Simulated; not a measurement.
A run: Y with a change (uniaxial strain ε_xx = +1.00 %); PBE (PAW, scalar-relativistic without spin-orbit coupling).

Input:

Input:
```yaml
crystal:
  lattice:
    - [3.6888704526, 0, 0]
    - [-1.8444352263, 3.1630252705, 0]
    - [0, 0, 5.7029351588]
  atoms:
    - { symbol: Y, position: [0.6666666667, 0.3333333333, 0.75] }
    - { symbol: Y, position: [0.3333333333, 0.6666666667, 0.25] }
basis: { ecutwfc: 420, ecutrho_ratio: 4, xc_grid: 2, fft_grid_basis: typed }
kpoints: { mp_grid: { grid: [18, 18, 10] } }
hamiltonian:
  xc: pbe
  dispersion: none
  pseudopotentials: { kind: paw }
scf: { occupations: { method: fermi_dirac, width: 0.1 }, convergence: { dr2_threshold: 0.0000000002 } }
relax: { f_tol: 0.005, max_steps: 50 }
output: { forces: true, stress: true }
checkpoint: { write: state.ck, write_every: 1000 }
```

Output (explanatory and most iteration lines left out):

```
Relaxation: its limit of steps is 50 (relax.max_steps)
Pseudopotential: Y, paw, valence charge 11
Crystal: 2 atoms, lattice volume = 66.542 Å³
Basis set: ecut = 420 eV, 1295 PW (Γ), exchange–correlation on 50×50×80 points (8 copies of the dense FFT grid, shifted against one another)
Bands: 15, of which v1, the nominal top of the filled ones, is band 11 counted from 1 (10 counted from 0)
Symmetry: 8 space group operations
Space group: Cmcm (ITA 63), of the structure as read, at distance tolerance 4.1e-5 Å
k-points: 546 of 3240
Functional: x = pbe(κ = 0.804, μ = 0.2195149727645171), c = pbe(β = 0.06672455060314922)
SCF iter   1: F=—  HF=-7697.397251 eV  |F-HF|=—  |Δ(HF+E_count)|=         —  Δρ=1.59e-3  dr2=1.34e-3  ethr=1.77e-3  ⟨swp⟩=4.3  Hψ=35707  notcnv=0
SCF iter   2: F=—  HF=-7697.397753 eV  |F-HF|=—  |Δ(HF+E_count)|=   5.01e-4  Δρ=1.04e-3  dr2=5.50e-4  ethr=6.07e-6  ⟨swp⟩=2.2  Hψ=18543  notcnv=0
SCF 1 converged in 8 iterations: F = -7697.398118 eV  dr2 = 3.39e-11
relax step   1: F+E_penalty+E_count = -7697.39811785 eV  Δ(F+E_penalty+E_count) = +0.000e0 eV  max|allowed force component| = 1.522e-2 eV/Å  Δτ_max = 0.0000 Å  (8 SCF iters, accepted)
Crystal: 2 atoms, lattice volume = 66.542 Å³
SCF iter   1: F=—  HF=-7697.398214 eV  |F-HF|=—  |Δ(HF+E_count)|=         —  Δρ=1.91e-4  dr2=1.95e-5  ethr=7.76e-8  ⟨swp⟩=2.7  Hψ=32593  notcnv=0
SCF iter   2: F=—  HF=-7697.398209 eV  |F-HF|=—  |Δ(HF+E_count)|=   5.30e-6  Δρ=1.14e-4  dr2=8.59e-6  ethr=7.76e-8  ⟨swp⟩=1.0  Hψ=8190  notcnv=0
SCF 2 converged in 5 iterations: F = -7697.398210 eV  dr2 = 1.09e-10
relax step   2: F+E_penalty+E_count = -7697.39820979 eV  Δ(F+E_penalty+E_count) = -9.194e-5 eV  max|allowed force component| = 2.268e-3 eV/Å  Δτ_max = 0.0071 Å  (5 SCF iters, accepted)
SCF converged after 5 iterations
Free energy (F): -7697.398210 eV
Internal energy: -7697.276099 eV  (E = F + TS)
E sigma→0 (E₀):  -7697.337154 eV
Entropy (-TS):   -0.122111 eV (-61.056 meV/atom)
Fermi energy:    9.184648 eV
--- Forces (eV/Å), atoms counted from 1 ---
  atom   1  Y      0.00000000    -0.00226807     0.00000000
  atom   2  Y     -0.00000000     0.00226807     0.00000000
--- Stress (GPa, compression-positive) ---
       -0.717272       0.000000      -0.000000
        0.000000      -0.249803      -0.000000
       -0.000000      -0.000000      -0.207166
  P = ⅓ Tr σ = -0.3914 GPa (-3.914 kbar)
--- Relaxed structure (2 steps of the walk, 2 accepted, 0 SCFs on fresh bases) ---
  atoms:
    - { symbol: Y, position: [0.6677914299719919, 0.33558285994398385, 0.7500000000000001] }
    - { symbol: Y, position: [0.3322085700280081, 0.6644171400560163, 0.25] }
```

Stability against distortions was not tested. The final runs are not spin-polarised. The cell was made from Y in the hcp (Mg type) structure (space group P6_3/mmc, No. 194) by this change: uniaxial strain ε_xx = +1.00 %.
